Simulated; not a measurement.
Base system: Sn (space group I4_1/amd, No. 141; relaxed with 0.1 eV smearing).

```
CELL_PARAMETERS angstrom
     -2.97480     2.97480     1.60677
      2.97480    -2.97480     1.60677
      2.97480     2.97480    -1.60677
ATOMIC_POSITIONS crystal
  Sn 0.75000 0.25000 0.50000
  Sn 0.00000 0.00000 0.00000
```

Cartesian axes are those of the cell as printed.

Calculations: plane-wave PAW DFT at the PBE level (unnamed code 420 eV), scalar-relativistic without spin-orbit coupling, earlier PAW set.

One thing is altered: the cell is stretched by 4.18 % along y with no lateral relaxation; the atoms relax in the strained cell.

Problem. Predict the stress tensor and what it implies for the stiffness.

Solution. Stress of the strained cell less that of the base (GPa, compression positive):
```
   -1.8     0.0     0.0
    0.0    -2.5     0.0
    0.0     0.0    -0.9
```

Then −Δσ_ii/ε with ε = 0.0418 gives secant stiffness values (nonlinear terms included at this strain): C22 ≈ 59 GPa, C12 ≈ 44 GPa and C23 ≈ 21 GPa.

As a check, the harmonic strain energy −½ V₀ Δσ:ε is 9.2 meV/atom; the computed energy rise is 9.2 meV/atom.

Stability against distortions was not tested.
